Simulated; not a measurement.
```yaml
crystal:
  lattice:
    - [0.00000, 2.74820, 2.74820]
    - [2.74820, 0.00000, 2.74820]
    - [2.74820, 2.74820, 0.00000]
  atoms:
    - { symbol: Si, position: [0.00000, 0.00000, 0.00000] }
    - { symbol: Si, position: [0.25000, 0.25000, 0.25000] }
```

Calculation: PBEsol, finite-displacement electron-phonon coupling, linearised Boltzmann equation (plane waves, PAW, scalar-relativistic). Condition of this run: hydrostatic pressure -3 GPa (the target of the relaxation). Cell: relaxed with this functional, without spin-orbit coupling, then loaded as said.

Problem. Predict the intrinsic electron mobility at 300 K.

Solution. 1350 cm²/(V·s).

Scattering by harmonic phonons alone: no impurities, screening or carrier-carrier scattering, bands fixed at 0 K. From a coarser fine mesh the values given move by up to 5 %. The mesh was bound by memory.
